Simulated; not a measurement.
The starting structures come from a database of crystals and need not be the phases stable at ambient conditions.

By PBEsol, the system below comes out a metal.

A figure of merit of an interconnect metal is its ballistic conductance per area.

Input:

```
MoSrO3
1.0
    4.08058     0.00000     0.00000
    0.00000     5.77081     0.00000
    0.00000     2.88541     2.88541
Sr Mo O
1 1 3
Cartesian
  2.04029   2.88541   0.00000
  0.00000   0.00000   0.00000
  0.00000   4.32811   1.44270
  0.00000   1.44270   1.44270
  2.04029   0.00000   0.00000
```

Space group of this cell: Pm-3m, cubic perovskite. The cell is taken as given; by PBEsol its mean pressure is -15.7 GPa.

Signs of the converged moments (0: under 0.4 μB), in the order of the atoms: 0 0 0 0 0.

The current flows along the normal of the first two printed cell vectors, the (110) plane of the conventional cell. No spin-orbit coupling; the value is a mean over 0.1 eV about the Fermi level. The run is spin-polarised; it started with a moment on Mo, which vanished, so the converged state is non-magnetic.

Task: Estimate the ballistic conductance per area that PBEsol returns for this system.

Result: 0.70 × 10¹⁵ S/m² for both spins.
